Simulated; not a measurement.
Starting geometry of a relaxation of a model of amorphous In₉Ga₉Zn₉O₃₆H₄, as a machine-learned potential (CHGNet) left it. It is a model cell: composition and starting density were chosen by hand, and all elements were melted together. Formal charges leave 4 electrons over.

```yaml
crystal:
  lattice:
    - [9.34170, 0.00000, 0.00000]
    - [0.00000, 9.34170, 0.00000]
    - [0.00000, 0.00000, 9.34170]
  atoms:
    - { symbol: In, position: [0.56121, 0.65699, 0.03052] }
    - { symbol: In, position: [0.33178, 0.87913, 0.56409] }
    - { symbol: In, position: [0.52269, 0.13530, 0.38012] }
    - { symbol: In, position: [0.42528, 0.32741, 0.10770] }
    - { symbol: In, position: [0.65870, 0.90117, 0.71617] }
    - { symbol: In, position: [0.23398, 0.92817, 0.23266] }
    - { symbol: In, position: [0.89160, 0.71517, 0.32979] }
    - { symbol: In, position: [0.06178, 0.46703, 0.47521] }
    - { symbol: In, position: [0.33342, 0.54410, 0.79004] }
    - { symbol: Ga, position: [0.65004, 0.57560, 0.63967] }
    - { symbol: Ga, position: [0.33086, 0.86417, 0.91405] }
    - { symbol: Ga, position: [0.18513, 0.59252, 0.12902] }
    - { symbol: Ga, position: [0.64202, 0.01568, 0.07242] }
    - { symbol: Ga, position: [0.97462, 0.48516, 0.84426] }
    - { symbol: Ga, position: [0.03865, 0.76765, 0.68994] }
    - { symbol: Ga, position: [0.45743, 0.17042, 0.77192] }
    - { symbol: Ga, position: [0.99885, 0.04275, 0.48821] }
    - { symbol: Ga, position: [0.15369, 0.16164, 0.98357] }
    - { symbol: Zn, position: [0.96783, 0.36969, 0.14766] }
    - { symbol: Zn, position: [0.78370, 0.28170, 0.59870] }
    - { symbol: Zn, position: [0.68871, 0.46423, 0.32671] }
    - { symbol: Zn, position: [0.68231, 0.33576, 0.91750] }
    - { symbol: Zn, position: [0.57835, 0.80901, 0.36152] }
    - { symbol: Zn, position: [0.92470, 0.79982, 0.02285] }
    - { symbol: Zn, position: [0.38794, 0.56076, 0.39301] }
    - { symbol: Zn, position: [0.88700, 0.06979, 0.82457] }
    - { symbol: Zn, position: [0.15144, 0.24789, 0.67784] }
    - { symbol: O, position: [0.65402, 0.20144, 0.75814] }
    - { symbol: O, position: [0.49562, 0.88124, 0.03979] }
    - { symbol: O, position: [0.03231, 0.68980, 0.50870] }
    - { symbol: O, position: [0.53930, 0.95608, 0.52178] }
    - { symbol: O, position: [0.18805, 0.00416, 0.44342] }
    - { symbol: O, position: [0.69392, 0.65584, 0.45431] }
    - { symbol: O, position: [0.18122, 0.96392, 0.00400] }
    - { symbol: O, position: [0.90100, 0.47702, 0.31450] }
    - { symbol: O, position: [0.65593, 0.29497, 0.43891] }
    - { symbol: O, position: [0.35904, 0.24590, 0.60693] }
    - { symbol: O, position: [0.77105, 0.68530, 0.12516] }
    - { symbol: O, position: [0.13186, 0.46358, 0.70101] }
    - { symbol: O, position: [0.02278, 0.22277, 0.84779] }
    - { symbol: O, position: [0.97363, 0.95653, 0.66809] }
    - { symbol: O, position: [0.81343, 0.97083, 0.98371] }
    - { symbol: O, position: [0.61687, 0.21170, 0.07804] }
    - { symbol: O, position: [0.59423, 0.69651, 0.79012] }
    - { symbol: O, position: [0.36647, 0.77435, 0.35570] }
    - { symbol: O, position: [0.65511, 0.98338, 0.26880] }
    - { symbol: O, position: [0.51414, 0.51297, 0.22096] }
    - { symbol: O, position: [0.21273, 0.48922, 0.30172] }
    - { symbol: O, position: [0.31936, 0.67173, 0.99682] }
    - { symbol: O, position: [0.07448, 0.75270, 0.18060] }
    - { symbol: O, position: [0.24107, 0.76066, 0.73709] }
    - { symbol: O, position: [0.11292, 0.45518, 0.00593] }
    - { symbol: O, position: [0.83153, 0.45412, 0.00054] }
    - { symbol: O, position: [0.32864, 0.22901, 0.91624] }
    - { symbol: O, position: [0.90195, 0.94630, 0.34702] }
    - { symbol: O, position: [0.41684, 0.97542, 0.76789] }
    - { symbol: O, position: [0.81056, 0.46670, 0.69917] }
    - { symbol: O, position: [0.96568, 0.68736, 0.85085] }
    - { symbol: O, position: [0.07479, 0.18821, 0.17245] }
    - { symbol: O, position: [0.45731, 0.51291, 0.59208] }
    - { symbol: O, position: [0.50315, 0.45641, 0.92390] }
    - { symbol: O, position: [0.34922, 0.14736, 0.23705] }
    - { symbol: O, position: [0.98853, 0.23944, 0.52913] }
    - { symbol: H, position: [0.16260, 0.19724, 0.23272] }
    - { symbol: H, position: [0.79594, 0.97754, 0.31716] }
    - { symbol: H, position: [0.80693, 0.55389, 0.05416] }
    - { symbol: H, position: [0.40087, 0.34584, 0.59035] }
```

The numbers are results of PBE, scalar-relativistic without spin-orbit coupling (plane waves to 420 eV, PAW), not measurements. Sampling: the zone centre alone; Fermi-Dirac width 0.02 eV; no spin polarisation. The cell is held.

Neighbours within In-In 3.12 Å, In-Ga 2.90 Å, In-Zn 2.90 Å, In-O 2.60 Å, In-H 2.08 Å, Ga-Ga 2.68 Å, Ga-Zn 2.68 Å, Ga-O 2.44 Å, Ga-H 1.84 Å, Zn-Zn 2.68 Å, Zn-O 2.40 Å, Zn-H 1.84 Å, O-O 1.58 Å, O-H 1.16 Å, H-H 0.90 Å count as bonded. Two cations that share two anions don't count as bonded, nor two that share one unless they lie closer than In-In 3.04 Å, In-Ga 2.82 Å, In-Zn 2.82 Å, Ga-Ga 2.61 Å, Ga-Zn 2.61 Å, Zn-Zn 2.61 Å.

What does the relaxation do?

The energy falls by 17 meV/atom in 31 steps, and the largest force component goes from 1.17 to 0.025 eV/Å. The calculation finished and met its thresholds. Stress components of up to 4.5 GPa stay. Mean coordination at one set of cut-offs (metal atoms count anions alone where O, N, F or Cl are present): In 4.89 to 5.11, Ga 4.22 to 4.44, Zn 3.89 to 4.22, O 3.36 to 3.56, H 1.00 to 1.00.

Which 12 atoms move most, and how (Å, apart from the cell's own change and a common shift)?


```csv
atom,dx,dy,dz
O43,-0.43,-0.30,-0.80
O41,0.39,0.13,0.19
Zn22,0.04,0.14,-0.39
O55,-0.16,0.05,0.32
O54,-0.31,0.06,-0.17
O44,-0.34,-0.05,-0.11
O28,0.22,-0.13,-0.20
Ga16,0.14,-0.05,0.27
O42,0.16,0.15,0.19
In3,-0.11,0.13,0.22
O37,0.23,-0.11,0.09
Zn26,-0.24,0.00,-0.11
```
